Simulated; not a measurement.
Starting geometry of a relaxation of a model of amorphous Pb24Si24O72, as a machine-learned potential (CHGNet) left it. It is a model cell: composition and starting density were chosen by hand, and all elements were melted together.

```yaml
crystal:
  lattice:
    - [12.55255, 0.00000, 0.00000]
    - [0.00000, 12.55255, 0.00000]
    - [0.00000, 0.00000, 12.55255]
  atoms:
    - { symbol: Pb, position: [0.66118, 0.56864, 0.73236] }
    - { symbol: Pb, position: [0.09665, 0.65907, 0.12306] }
    - { symbol: Pb, position: [0.52332, 0.03915, 0.66543] }
    - { symbol: Pb, position: [0.02173, 0.90458, 0.86317] }
    - { symbol: Pb, position: [0.35433, 0.13980, 0.00728] }
    - { symbol: Pb, position: [0.61731, 0.97243, 0.16327] }
    - { symbol: Pb, position: [0.74223, 0.63092, 0.29260] }
    - { symbol: Pb, position: [0.95067, 0.40700, 0.75601] }
    - { symbol: Pb, position: [0.70932, 0.28429, 0.70302] }
    - { symbol: Pb, position: [0.20491, 0.39841, 0.95369] }
    - { symbol: Pb, position: [0.41118, 0.99336, 0.40945] }
    - { symbol: Pb, position: [0.72182, 0.04944, 0.44400] }
    - { symbol: Pb, position: [0.21339, 0.33706, 0.58131] }
    - { symbol: Pb, position: [0.38286, 0.69340, 0.30492] }
    - { symbol: Pb, position: [0.96042, 0.33995, 0.19591] }
    - { symbol: Pb, position: [0.97607, 0.19437, 0.48223] }
    - { symbol: Pb, position: [0.56921, 0.32505, 0.12462] }
    - { symbol: Pb, position: [0.92543, 0.86014, 0.31871] }
    - { symbol: Pb, position: [0.85777, 0.74213, 0.61177] }
    - { symbol: Pb, position: [0.82312, 0.77937, 0.05355] }
    - { symbol: Pb, position: [0.19056, 0.80814, 0.51504] }
    - { symbol: Pb, position: [0.66902, 0.82665, 0.84138] }
    - { symbol: Pb, position: [0.67202, 0.10435, 0.93273] }
    - { symbol: Pb, position: [0.79505, 0.42679, 0.97852] }
    - { symbol: Si, position: [0.11725, 0.12457, 0.24173] }
    - { symbol: Si, position: [0.43116, 0.65504, 0.56237] }
    - { symbol: Si, position: [0.93890, 0.64611, 0.85433] }
    - { symbol: Si, position: [0.31463, 0.28416, 0.22994] }
    - { symbol: Si, position: [0.47401, 0.40827, 0.60312] }
    - { symbol: Si, position: [0.39494, 0.93741, 0.86362] }
    - { symbol: Si, position: [0.23813, 0.09755, 0.61574] }
    - { symbol: Si, position: [0.05181, 0.14788, 0.74366] }
    - { symbol: Si, position: [0.62310, 0.79251, 0.49375] }
    - { symbol: Si, position: [0.83078, 0.46545, 0.52097] }
    - { symbol: Si, position: [0.36669, 0.86693, 0.10273] }
    - { symbol: Si, position: [0.18126, 0.49070, 0.28502] }
    - { symbol: Si, position: [0.59270, 0.61077, 0.04252] }
    - { symbol: Si, position: [0.06477, 0.56518, 0.48438] }
    - { symbol: Si, position: [0.34122, 0.71891, 0.77765] }
    - { symbol: Si, position: [0.72404, 0.32026, 0.34843] }
    - { symbol: Si, position: [0.93252, 0.03093, 0.10456] }
    - { symbol: Si, position: [0.39447, 0.24887, 0.76622] }
    - { symbol: Si, position: [0.95839, 0.20990, 0.95197] }
    - { symbol: Si, position: [0.48925, 0.25339, 0.41112] }
    - { symbol: Si, position: [0.14167, 0.58036, 0.72525] }
    - { symbol: Si, position: [0.35163, 0.63748, 0.00942] }
    - { symbol: Si, position: [0.18697, 0.90315, 0.25330] }
    - { symbol: Si, position: [0.85933, 0.01725, 0.64504] }
    - { symbol: O, position: [0.65363, 0.66894, 0.14284] }
    - { symbol: O, position: [0.83015, 0.68007, 0.79049] }
    - { symbol: O, position: [0.85232, 0.35917, 0.59467] }
    - { symbol: O, position: [0.93477, 0.53601, 0.92140] }
    - { symbol: O, position: [0.25891, 0.83789, 0.34128] }
    - { symbol: O, position: [0.85576, 0.99925, 0.20369] }
    - { symbol: O, position: [0.61792, 0.67851, 0.93448] }
    - { symbol: O, position: [0.31235, 0.19092, 0.67739] }
    - { symbol: O, position: [0.43103, 0.70911, 0.68289] }
    - { symbol: O, position: [0.32038, 0.84189, 0.81255] }
    - { symbol: O, position: [0.02816, 0.63707, 0.75633] }
    - { symbol: O, position: [0.14254, 0.06111, 0.70244] }
    - { symbol: O, position: [0.17242, 0.47588, 0.79126] }
    - { symbol: O, position: [0.41188, 0.92196, 0.99401] }
    - { symbol: O, position: [0.42676, 0.52593, 0.57515] }
    - { symbol: O, position: [0.74549, 0.33486, 0.22181] }
    - { symbol: O, position: [0.88588, 0.71914, 0.21256] }
    - { symbol: O, position: [0.73429, 0.05974, 0.63705] }
    - { symbol: O, position: [0.93381, 0.11541, 0.69637] }
    - { symbol: O, position: [0.43635, 0.33098, 0.50258] }
    - { symbol: O, position: [0.22930, 0.67698, 0.72630] }
    - { symbol: O, position: [0.78164, 0.21676, 0.40348] }
    - { symbol: O, position: [0.32984, 0.69180, 0.49064] }
    - { symbol: O, position: [0.88186, 0.91207, 0.71843] }
    - { symbol: O, position: [0.37472, 0.31208, 0.11983] }
    - { symbol: O, position: [0.23140, 0.60697, 0.25668] }
    - { symbol: O, position: [0.15823, 0.01980, 0.30965] }
    - { symbol: O, position: [0.68047, 0.93849, 0.99791] }
    - { symbol: O, position: [0.37782, 0.65100, 0.88128] }
    - { symbol: O, position: [0.52370, 0.13781, 0.45696] }
    - { symbol: O, position: [0.26275, 0.93314, 0.14870] }
    - { symbol: O, position: [0.34172, 0.27296, 0.88174] }
    - { symbol: O, position: [0.88316, 0.12832, 0.02629] }
    - { symbol: O, position: [0.08334, 0.47586, 0.20038] }
    - { symbol: O, position: [0.08155, 0.83696, 0.22012] }
    - { symbol: O, position: [0.54832, 0.89948, 0.48014] }
    - { symbol: O, position: [0.89654, 0.01102, 0.51744] }
    - { symbol: O, position: [0.04022, 0.20289, 0.30993] }
    - { symbol: O, position: [0.46045, 0.86499, 0.19094] }
    - { symbol: O, position: [0.05190, 0.07806, 0.13841] }
    - { symbol: O, position: [0.22337, 0.19244, 0.20319] }
    - { symbol: O, position: [0.76264, 0.42942, 0.41355] }
    - { symbol: O, position: [0.07833, 0.26636, 0.69977] }
    - { symbol: O, position: [0.40519, 0.36805, 0.70694] }
    - { symbol: O, position: [0.24948, 0.56101, 0.02468] }
    - { symbol: O, position: [0.51184, 0.19214, 0.76881] }
    - { symbol: O, position: [0.77517, 0.56415, 0.58302] }
    - { symbol: O, position: [0.31609, 0.75077, 0.06787] }
    - { symbol: O, position: [0.98227, 0.74097, 0.93387] }
    - { symbol: O, position: [0.31225, 0.00069, 0.57323] }
    - { symbol: O, position: [0.75458, 0.43417, 0.80478] }
    - { symbol: O, position: [0.56082, 0.13284, 0.06741] }
    - { symbol: O, position: [0.60045, 0.40824, 0.62404] }
    - { symbol: O, position: [0.87660, 0.27011, 0.87073] }
    - { symbol: O, position: [0.26370, 0.38995, 0.28442] }
    - { symbol: O, position: [0.94754, 0.50911, 0.47799] }
    - { symbol: O, position: [0.94556, 0.92887, 0.02494] }
    - { symbol: O, position: [0.06241, 0.69086, 0.45777] }
    - { symbol: O, position: [0.70497, 0.77974, 0.39247] }
    - { symbol: O, position: [0.12274, 0.54270, 0.60089] }
    - { symbol: O, position: [0.34181, 0.05140, 0.84555] }
    - { symbol: O, position: [0.59104, 0.31557, 0.35791] }
    - { symbol: O, position: [0.51471, 0.92934, 0.81192] }
    - { symbol: O, position: [0.02177, 0.29304, 0.02842] }
    - { symbol: O, position: [0.14047, 0.48844, 0.40982] }
    - { symbol: O, position: [0.54054, 0.68660, 0.49836] }
    - { symbol: O, position: [0.39778, 0.23346, 0.31891] }
    - { symbol: O, position: [0.04389, 0.13944, 0.87582] }
    - { symbol: O, position: [0.18029, 0.16685, 0.52058] }
    - { symbol: O, position: [0.68658, 0.79665, 0.60808] }
    - { symbol: O, position: [0.62386, 0.48384, 0.02692] }
    - { symbol: O, position: [0.46166, 0.60351, 0.06977] }
```

These are PBE-D3(BJ), scalar-relativistic without spin-orbit coupling (plane waves to 420 eV, PAW) values and carry that method's errors. Sampling: the zone centre alone; Fermi-Dirac width 0.02 eV; no spin polarisation. The cell may change its volume and shape.

Cut-offs for bonds: Pb-Pb 3.21 Å, Pb-Si 2.83 Å, Pb-O 2.84 Å, Si-Si 2.60 Å, Si-O 1.90 Å, O-O 1.58 Å. Two cations that share two anions don't count as bonded, nor two that share one unless they lie closer than Pb-Pb 3.12 Å, Pb-Si 2.75 Å, Si-Si 2.38 Å.

What does the relaxation do?

The energy falls by 9 meV/atom in 29 steps, and the largest force component goes from 0.61 to 0.026 eV/Å. The calculation finished and met its thresholds. The volume changes by -2.0 %, to 1938.7 Å³ (the energy change holds a step of up to some meV/atom where a fresh plane-wave basis is taken at the new cell). Stress components of up to 0.0 GPa stay. Mean coordination at one set of cut-offs (metal atoms count anions alone where O, N, F or Cl are present): Pb 3.71 to 4.04, Si 4.00 to 4.00, O 2.57 to 2.68. A later run seeded with moments lost them.

Which 6 atoms move most, and how (Å, apart from the cell's own change and a common shift)?


```json
[
 {"atom": "O52", "dx": "-0.38", "dy": "0.57", "dz": "0.62"},
 {"atom": "O59", "dx": "0.02", "dy": "-0.60", "dz": "0.48"},
 {"atom": "O61", "dx": "0.45", "dy": "-0.02", "dz": "-0.23"},
 {"atom": "O109", "dx": "0.42", "dy": "-0.04", "dz": "-0.18"},
 {"atom": "O65", "dx": "-0.35", "dy": "0.16", "dz": "0.25"},
 {"atom": "O91", "dx": "0.21", "dy": "0.11", "dz": "0.38"}
]
```
